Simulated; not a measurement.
Junctions of ZnS and ZnSe (001), zinc blende type, 6/6 superlattices on the lattice of ZnSe with an added in-plane strain; offsets are ZnSe less ZnS, HSE06 edges on the PBE line-up. Strains without a usable line-up are left out.

Levels used, each named beside its values: PBE (plane waves to 420 eV, PAW); HSE06 (plane waves to 420 eV, PAW). Geometries and values that name no level are of the first. Spin–orbit coupling is left out; PBE gaps are too small against experiment. HSE06 ran on meshes of its own (5×5×4); its edges and gaps are taken over the mesh and over extra points off it, mostly where PBE has its edges.

| lattice | added strain (%) | valence offset (eV) |
|---|---|---|
| ZnSe | -3 | 0.55 |
| ZnSe | -2 | 0.46 |
| ZnSe | 0 | 0.30 |
| ZnSe | 1 | 0.31 |
| ZnSe | 3 | 0.32 |

**Question.** Does y = a + b x describe these rows, with x the second column and y the third?

**Answer.** Poorly. Fitted to all rows but the one at x = 1, it gives a = 0.389 and b = -0.0379 and misses them by 0.055 (root mean square), 22 % of their range.
